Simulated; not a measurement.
A structure of Sn 2H with hex-I2 stacking, 14 layers (in a parent form that need not be the stable one) off equilibrium:

```yaml
crystal:
  lattice:
    - [4.69028, 0.00000, 0.00000]
    - [-2.34514, 4.06190, 0.00000]
    - [0.00000, 0.00000, 54.01892]
  atoms:
    - { symbol: Sn, position: [0.00000, 0.00000, 0.00000] }
    - { symbol: Sn, position: [0.00000, 0.00000, 0.05357] }
    - { symbol: Sn, position: [0.33333, 0.66667, 0.07143] }
    - { symbol: Sn, position: [0.33333, 0.66667, 0.12500] }
    - { symbol: Sn, position: [0.00000, 0.00000, 0.14286] }
    - { symbol: Sn, position: [0.00000, 0.00000, 0.19643] }
    - { symbol: Sn, position: [0.33333, 0.66667, 0.21429] }
    - { symbol: Sn, position: [0.33333, 0.66667, 0.26786] }
    - { symbol: Sn, position: [0.00000, 0.00000, 0.28571] }
    - { symbol: Sn, position: [0.00000, 0.00000, 0.33929] }
    - { symbol: Sn, position: [0.33333, 0.66667, 0.35714] }
    - { symbol: Sn, position: [0.33333, 0.66667, 0.41071] }
    - { symbol: Sn, position: [0.66667, 0.33333, 0.42857] }
    - { symbol: Sn, position: [0.66667, 0.33333, 0.48214] }
    - { symbol: Sn, position: [0.00000, 0.00000, 0.50000] }
    - { symbol: Sn, position: [0.00000, 0.00000, 0.55357] }
    - { symbol: Sn, position: [0.66667, 0.33333, 0.57143] }
    - { symbol: Sn, position: [0.66667, 0.33333, 0.62500] }
    - { symbol: Sn, position: [0.00000, 0.00000, 0.64286] }
    - { symbol: Sn, position: [0.00000, 0.00000, 0.69643] }
    - { symbol: Sn, position: [0.66667, 0.33333, 0.71429] }
    - { symbol: Sn, position: [0.66667, 0.33333, 0.76786] }
    - { symbol: Sn, position: [0.00000, 0.00000, 0.78571] }
    - { symbol: Sn, position: [0.00000, 0.00000, 0.83929] }
    - { symbol: Sn, position: [0.66667, 0.33333, 0.85714] }
    - { symbol: Sn, position: [0.66667, 0.33333, 0.91071] }
    - { symbol: Sn, position: [0.33333, 0.66667, 0.92857] }
    - { symbol: Sn, position: [0.33333, 0.66667, 0.98214] }
```

The numbers are results of PBE (plane waves to 420 eV, PAW), not measurements. Spin–orbit coupling is left out. Its k-point mesh 12×12×2, Fermi–Dirac width 0.01 eV.

What forces act on the atoms (eV/Å, in the order given), and what is the pressure?


```csv
atom,Fx,Fy,Fz
Sn1,0.000,0.000,-0.009
Sn2,0.000,0.000,-0.001
Sn3,0.000,0.000,0.021
Sn4,0.000,0.000,-0.021
Sn5,0.000,0.000,0.018
Sn6,0.000,0.000,-0.018
Sn7,0.000,0.000,0.021
Sn8,0.000,0.000,-0.021
Sn9,0.000,0.000,0.001
Sn10,0.000,0.000,0.009
Sn11,0.000,0.000,0.079
Sn12,0.000,0.000,-0.066
Sn13,0.000,0.000,0.066
Sn14,0.000,0.000,-0.079
Sn15,0.000,0.000,-0.009
Sn16,0.000,0.000,-0.001
Sn17,0.000,0.000,0.021
Sn18,0.000,0.000,-0.021
Sn19,0.000,0.000,0.018
Sn20,0.000,0.000,-0.018
Sn21,0.000,0.000,0.021
Sn22,0.000,0.000,-0.021
Sn23,0.000,0.000,0.001
Sn24,0.000,0.000,0.009
Sn25,0.000,0.000,0.079
Sn26,0.000,0.000,-0.066
Sn27,0.000,0.000,0.066
Sn28,0.000,0.000,-0.079
```

Pressure: 0.01 GPa.
